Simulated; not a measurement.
Take KF in the rock salt structure (space group Fm-3m, No. 225; a = 5.307 Å) as the base. Axes: x, y, z lie along the cube axes.

All numbers come from Kohn–Sham DFT with the PBEsol functional, run with PAW and 420 eV plane waves, without spin-orbit coupling.

Perturbation: a pure shear with ε_xy = ε_yx = 0.0171, atoms relaxed at fixed cell.

Problem. Predict the stress tensor and what it implies for the stiffness.

Solution. Stress of the strained cell less that of the base (GPa, compression positive):
```
   0.00   -0.47    0.00
  -0.47    0.00    0.00
   0.00    0.00   -0.02
```

Then −Δσ/γ with γ = 2ε = 0.0342 gives secant stiffness values (nonlinear terms included at this strain): C66 ≈ 14 GPa.

No phonon test of stability was made.
